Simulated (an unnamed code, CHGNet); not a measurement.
**Ca2ZnN2 (I4/mmm, No. 139): lattice parameter c by level of theory**

No measured value is used here.

```json
[
 {"level (code)": "CHGNet-r²SCAN (CHGNet)", "value (Å)": "12.637"},
 {"level (code)": "LDA (unnamed code)", "value (Å)": "…"},
 {"level (code)": "PBE (unnamed code)", "value (Å)": "12.586"},
 {"level (code)": "PBE-D3(BJ) (unnamed code)", "value (Å)": "12.487"},
 {"level (code)": "r²SCAN-D4 (unnamed code)", "value (Å)": "12.480"}
]
```

Some entries are withheld; supply them.


- LDA (unnamed code), value (Å): 12.293

The unnamed code's density-functional and Hartree–Fock values are scalar-relativistic unless marked +SOC, with PAW data made under PBE.

Machine-learned potentials (CHGNet-r²SCAN) are trained on DFT data, which may include these solids.
